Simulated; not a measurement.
**(Si)8/(Ge)7 diamond-type (111) superlattice on Ge**

A (111) superlattice of 8 double layers of Si and 7 of Ge (both in the diamond structure), in-plane lattice that of Ge; the cell holds Si16Ge14.

Level of theory: PBE (plane waves to 420 eV, PAW). No spin–orbit coupling; PBE gaps are too small against experiment. Its k-point mesh 9×9×1, Fermi–Dirac width 0.01 eV.

| Item | Result |
|---|---|
| period | 48.02 Å |
| in-plane lattice vector | 4.075 Å |
| strain of bulk Si held on this lattice, in plane and along the normal | +5.35 %, then -1.93 % |
| PBE gap of the superlattice over the mesh and listed points off it | under 0.05 eV, a closing that PBE's small gaps can cause |

```
CELL_PARAMETERS angstrom
      4.07496     0.00000     0.00000
     -2.03748     3.52902     0.00000
      0.00000     0.00000    48.02228
ATOMIC_POSITIONS crystal
  Si 0.00000 0.00000 0.99720
  Si 0.00000 0.00000 0.04654
  Si 0.33333 0.66667 0.06161
  Si 0.33333 0.66667 0.11104
  Si 0.66667 0.33333 0.12611
  Si 0.66667 0.33333 0.17552
  Si 0.00000 0.00000 0.19058
  Si 0.00000 0.00000 0.23999
  Si 0.33333 0.66667 0.25505
  Si 0.33333 0.66667 0.30446
  Si 0.66667 0.33333 0.31952
  Si 0.66667 0.33333 0.36893
  Si 0.00000 0.00000 0.38400
  Si 0.00000 0.00000 0.43344
  Si 0.33333 0.66667 0.44850
  Si 0.33333 0.66667 0.49784
  Ge 0.66667 0.33333 0.51386
  Ge 0.66667 0.33333 0.56586
  Ge 0.00000 0.00000 0.58311
  Ge 0.00000 0.00000 0.63503
  Ge 0.33333 0.66667 0.65232
  Ge 0.33333 0.66667 0.70425
  Ge 0.66667 0.33333 0.72155
  Ge 0.66667 0.33333 0.77349
  Ge 0.00000 0.00000 0.79079
  Ge 0.00000 0.00000 0.84272
  Ge 0.33333 0.66667 0.86002
  Ge 0.33333 0.66667 0.91194
  Ge 0.66667 0.33333 0.92918
  Ge 0.66667 0.33333 0.98118
```
